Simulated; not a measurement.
Consider Ge in the diamond structure (space group Fd-3m, No. 227; a = 5.622 Å). Axes: x, y, z lie along the cube axes.

All numbers come from LDA/PAW, without spin-orbit coupling.

Before the change:

| Item | Value |
|---|---|
| Shortest interatomic distance | 2.434 Å |
| Pressure | 0.0 GPa |

One thing is altered: biaxial strain −2.50 %, plane normal [001], relaxed out of plane (Cartesian); in-plane vectors clamped, the third vector and the atoms free.

Question: How does this affect the valley order, energy relative to the base, shortest interatomic distance and pressure?

Answer: The valley order (the lowest conduction-band minima on the path, energy above the VBM, named in the base's zone) is L along [1-1-1] 0.04 eV; Γ 0.13 eV; a point along [100], about 0.9 Å⁻¹ from Γ 0.14 eV; a point along [001], about 1.0 Å⁻¹ from Γ 0.58 eV; the energy rises by 12 meV/atom; the shortest interatomic distance drops by 0.0245 Å, from 2.434 Å to 2.410 Å; the pressure (mean of the normal stresses, compression positive) goes from zero to 2.4 GPa.

Stability against distortions was not tested. LDA strongly underestimates the gap of Ge, so the valleys lie too close to the VBM here.
